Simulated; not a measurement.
Consider CsSnI3 in the cubic perovskite structure (space group Pm-3m, No. 221; a = 6.271 Å). Axes: x, y, z lie along the cube axes.

Computed with plane-wave PAW DFT at the PBE level (unnamed code 420 eV), scalar-relativistic without spin-orbit coupling.

Strains are applied to the cell and any free atomic positions relax.

One change was made to it. Results:

The band gap shrinks by 0.21 eV (0.45 eV → 0.24 eV); the shortest interatomic distance shrinks by 0.094 Å (3.136 Å → 3.042 Å); the energy increases by 6.8 meV/atom.

Task: Which change produced these results?
A) uniaxial strain ε_zz = −2.40 %
B) uniaxial strain ε_zz = −0.60 %
C) uniaxial strain ε_zz = −1.80 %
D) uniaxial strain ε_zz = −3.00 %

Result: D, uniaxial strain ε_zz = −3.00 %. For comparison, the band gap in the other runs: uniaxial strain ε_zz = −2.40 % gives 0.28 eV; uniaxial strain ε_zz = −0.60 % gives 0.41 eV; uniaxial strain ε_zz = −1.80 % gives 0.33 eV.

Spin-orbit coupling, missing from the scalar runs, can matter with I. Stability against distortions was not tested. Many cubic perovskites are stable only at high temperature; tilts and polar distortions were not tested. A zero or small gap of CsSnI3 under uniaxial strain ε_zz = −3.00 % and CsSnI3 under uniaxial strain ε_zz = −2.40 % can be the functional's error rather than a property of the material.
